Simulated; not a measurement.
Input and output of a self-consistent single point for PdAu3 (I4mm, 4 atoms in the cell) (unnamed code).

Method: LDA (PW92), harder PAW files (source: dft) made with PBE (plane waves; the unnamed code).

```xyz
4
Lattice="-2.0629 2.0629 4.0227 2.0629 -2.0629 4.0227 2.0629 2.0629 -4.0227" Properties=species:S:1:pos:R:3 pbc="T T T"
Pd     0.0000     0.0000     0.0500
Au     0.0000     2.0629     2.0113
Au     2.0629     0.0000     2.0113
Au     0.0000     0.0000     4.0227
```

Reference input (self-consistent single point, DFT, LDA (PW92), plane waves, default PAW files made with PBE): basis.ecutwfc = 420 eV; kpoints.mp_grid.grid = 8 8 8; hamiltonian.xc = lda; hamiltonian.pseudopotentials = {kind: paw} (the program's default PAW files); scf.occupations.method = fermi_dirac; scf.occupations.width = 0.1 eV. This run's input differs from it in these lines:

Unnamed-code input:
```diff
@@ -11,3 +11,3 @@
 basis:
-  ecutwfc: 420.0
+  ecutwfc: 1235.0
 kpoints:
@@ -16,3 +16,3 @@
   xc: lda
-  pseudopotentials: { kind: paw }
+  pseudopotentials: { kind: paw, source: dft }
 scf:
```

Output (repeated stretches shortened):

```
SCF iter   1: F=—  HF=-45531.590193 eV  |F-HF|=—  |Δ(HF+E_count)|=         —  Δρ=9.44e-2  dr2=6.66e0  ethr=3.10e-3  ⟨swp⟩=5.6  Hψ=8303  notcnv=0  defer=20
all-band conjugate gradients solve this SCF's bands
preconditioner: auto → Kerker (q_TF=auto, 2.770 Å⁻¹)
SCF iter   2: F=—  HF=-45530.102404 eV  |F-HF|=—  |Δ(HF+E_count)|=    1.49e0  Δρ=4.93e-2  dr2=1.83e0  ethr=3.10e-3  ⟨swp⟩=2.0  Hψ=4462  notcnv=0  defer=83
   [... lines left out ...]
SCF iter   5: F=—  HF=-45529.535490 eV  |F-HF|=—  |Δ(HF+E_count)|=   3.27e-4  Δρ=4.55e-4  dr2=2.19e-4  ethr=2.55e-6  ⟨swp⟩=2.5  Hψ=4215  notcnv=0  defer=82
SCF iter   6: F=—  HF=-45529.535447 eV  |F-HF|=—  |Δ(HF+E_count)|=   4.28e-5  Δρ=1.18e-4  dr2=1.33e-5  ethr=2.91e-7  ⟨swp⟩=1.7  Hψ=2718  notcnv=0  defer=82
SCF iter   7: F=—  HF=-45529.535705 eV  |F-HF|=—  |Δ(HF+E_count)|=   2.58e-4  Δρ=3.29e-5  dr2=8.74e-7  ethr=1.78e-8  ⟨swp⟩=2.5  Hψ=4170  notcnv=0  defer=82
SCF iter   8: F=-45529.535705 eV  HF=-45529.535705 eV  |F-HF|=6.51e-8  |Δ(HF+E_count)|=   6.15e-8  Δρ=1.13e-5  dr2=9.41e-8  ethr=1.33e-10  ⟨swp⟩=13.1  Hψ=15585  notcnv=0
SCF 1 converged in 8 iterations: F = -45529.535705 eV  dr2 = 9.41e-8
Free energy (F): -45529.535705 eV
Internal energy: -45529.493154 eV  (E = F + TS)
E sigma→0 (E₀):  -45529.514429 eV
Entropy (-TS):   -0.042551 eV (-10.638 meV/atom)
Fermi energy:    18.740239 eV
--- Forces (eV/Å), atoms counted from 1 ---
  atom   1  Pd    -0.00000000     0.00000000    -0.25366337
  atom   2  Au    -0.00000000     0.00000000     0.14640041
  atom   3  Au     0.00000000     0.00000000     0.14640041
  atom   4  Au     0.00000000     0.00000000    -0.03914267
--- Stress (GPa, compression-positive) ---
      -11.987696       0.000000       0.000000
        0.000000     -11.987696      -0.000000
        0.000000      -0.000000     -12.337376
  P = ⅓ Tr σ = -12.1043 GPa (-121.043 kbar)
  The stress holds the Pulay correction. Without it, at fixed plane waves, as pw.x and ABINIT print it: P = -12.1113 GPa
```

The run converged in 8 iterations. Against the reference run the pressure moves little (-12.14 to -12.10 GPa) and the largest force stays at 0.254 eV/Å.

The starting cell comes from a database of computed structures (which also holds hypothetical and non-ambient phases and stackings), without a prior relaxation at this level. Its lattice was rescaled by up to half a per cent. One atom was moved a little off its site on purpose. Spin polarisation is off. The unnamed code's pressure includes its estimate of the finite-basis (Pulay) stress.

Cost on one core of a shared machine: roughly 60 s.
